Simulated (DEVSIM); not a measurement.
## abrupt GaP n-p junction

Structure: abrupt GaP n-p junction, at 300 K.

```
layer (left to right)  material  thickness (μm)  Nd (cm⁻³)  Na (cm⁻³)  τn (s)  τp (s)
---------------------  --------  --------------  ---------  ---------  ------  ------
1                           GaP           0.440     4.3e17          -  1.3e-6  1.3e-6
2                           GaP            3.10          -     1.3e16  1.3e-6  1.3e-6
```

Left contact: ohmic. Right contact: ohmic. Voltage is applied to the left contact. Recombination: SRH at mid-gap, Auger. Mobility is constant in doping.

This is a model device: material constants are rounded textbook-type values typed into the input, and sizes, dopings and lifetimes were drawn at random. Values at 300 K.

```tsv
parameter	GaP
gap (eV)	2.26
affinity (eV)	3.8
permittivity	11.1
Nc (cm⁻³)	1.8e19
Nv (cm⁻³)	1.9e19
μn (cm²/Vs)	250
μp (cm²/Vs)	150
Cn (cm⁶/s)	1e-30
Cp (cm⁶/s)	1e-30
```

Simulated with DEVSIM: 1D drift-diffusion, Boltzmann statistics, complete ionisation; no tunnelling, impact ionisation, image-force lowering or self-heating.

Potential step across the device at zero bias: 1.975 V
Largest field in the device at zero bias: 90000 V/cm
Dark forward voltage at 1 A/cm²: 1.784 V
Dark forward voltage at 100 A/cm²: 1.923 V

Small-signal capacitance in reverse bias (quasi-static):

| V (V) | C (nF/cm²) |
|---|---|
| 0.1 | 22.2 |
| 0.25 | 21.4 |
| 0.5 | 20.3 |
| 0.75 | 19.3 |
| 1 | 18.4 |
| 1.5 | 17.0 |
| 2 | 15.9 |
| 2.5 | 15.0 |
| 3.25 | 13.9 |
| 4 | 13.0 |
| 5 | 12.0 |

Dark forward current:

```
V (V)  J (A/cm²)
-----  ---------
-0.70   -1.5e-13
-0.80   -1.1e-12
-0.90   -7.9e-12
-1.05   -1.6e-10
-1.15    -1.2e-9
-1.25    -9.9e-9
-1.35    -1.2e-7
-1.50    -2.0e-5
-1.60   -0.00087
-1.70     -0.041
-1.80       -1.9
-1.95       -190
-2.05       -970
-2.15      -2600
```
